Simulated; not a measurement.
MgS, response to strain

The reference is MgS in the rock salt structure (space group Fm-3m, No. 225).

```xyz
2
Lattice="0.0000 2.6016 2.6016 2.6016 0.0000 2.6016 2.6016 2.6016 0.0000" Properties=species:S:1:pos:R:3 pbc="T T T"
S      0.0000     0.0000     0.0000
Mg     2.6016     2.6016     2.6016
```

Cartesian axes are those of the cell as printed.

Strains are applied to the cell and any free atomic positions relax; under biaxial strain the out-of-plane vector relaxes too.

All numbers come from r2SCAN, without spin-orbit coupling.

```csv
"biaxial strain, plane normal [001], relaxed out of plane (%)",band gap (eV)
-4.72,3.32
-4.53,?
-2.2,3.38
0,3.46
```

Task: Fit E_g = E₀ + Dε (ε in %) to the rows shown and predict the withheld row.

Result: Least squares on the printed values gives E₀ = 3.45 eV, D = 29.5 meV per % of strain (largest residual 0.01 eV); this predicts 3.32 eV, and the run gives 3.33 eV, in agreement.

Whether these cells are dynamically stable was not tested.
